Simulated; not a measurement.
Consider AlN in the wurtzite structure (space group P6_3mc, No. 186).

```
CELL_PARAMETERS angstrom
      3.11381     0.00000     0.00000
     -1.55691     2.69664     0.00000
      0.00000     0.00000     4.98335
ATOMIC_POSITIONS crystal
  Al 0.33333 0.66667 0.00000
  Al 0.66667 0.33333 0.50000
  N  0.33333 0.66667 0.38200
  N  0.66667 0.33333 0.88200
```

Cartesian axes are those of the cell as printed.

Computed with PBEsol, PAW, 420 eV (no SOC).

Strains are applied to the cell and any free atomic positions relax.

One change was made to it. Results:

| quantity | base | after |
|---|---|---|
| pressure (mean of the normal stresses, compression positive) | 0.01 GPa | 5.24 GPa |
| band gap | 4.09 eV | 4.36 eV |
| electron mass | – | 0.29 mₑ along z, 0.31 mₑ across (at Γ) |
| energy relative to the base (free energy F) | 0 meV/atom | +7.4 meV/atom |

Name the change that was made.
A) uniaxial strain ε_xx = −1.20 %
B) uniaxial strain ε_xx = −3.00 %
C) uniaxial strain ε_xx = −2.40 %
D) uniaxial strain ε_xx = −0.60 %

C, uniaxial strain ε_xx = −2.40 %. For comparison, the band gap in the other runs: uniaxial strain ε_xx = −1.20 % gives 4.23 eV; uniaxial strain ε_xx = −0.60 % gives 4.16 eV; uniaxial strain ε_xx = −3.00 % gives 4.41 eV.

Masses are band curvatures over ±0.01 Å⁻¹ around the edge. No phonon test of stability was made.
